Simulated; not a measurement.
**Cs2GeF6, pressure series**

Base system: Cs$_{2}$GeF$_{6}$ (space group Fm-3m, No. 225; a = 8.9550 Å).

Cell and atoms are relaxed at each pressure.

Computed with PBEsol, PAW, 420 eV (no spin-orbit coupling), earlier PAW set.

| pressure (GPa) | volume per atom (Å³/atom) |
|---|---|
| 0 | 19.948 |
| 0.3 | ? |
| 0.7 | 19.231 |
| 3 | 17.614 |
| 5 | 16.695 |
| 7.5 | 15.843 |
| 10 | 15.189 |

Problem. Fit the third-order Birch–Murnaghan form P(V) = (3B₀/2)[(V₀/V)^(7/3) − (V₀/V)^(5/3)]·[1 + (3/4)(B₀′ − 4)((V₀/V)^(2/3) − 1)] (squares taken in P) to the rows shown and predict the withheld row.

Solution. Least squares on the printed values gives V₀ = 19.955 Å³/atom, B₀ = 16.9 GPa, B₀′ = 5.7; this predicts 19.619 Å³/atom, and the run gives 19.627 Å³/atom, 0.008 higher.

Load acts through the strain it causes; cell and atoms are relaxed under it. Whether these cells are dynamically stable was not tested. No other phases were tried under pressure.
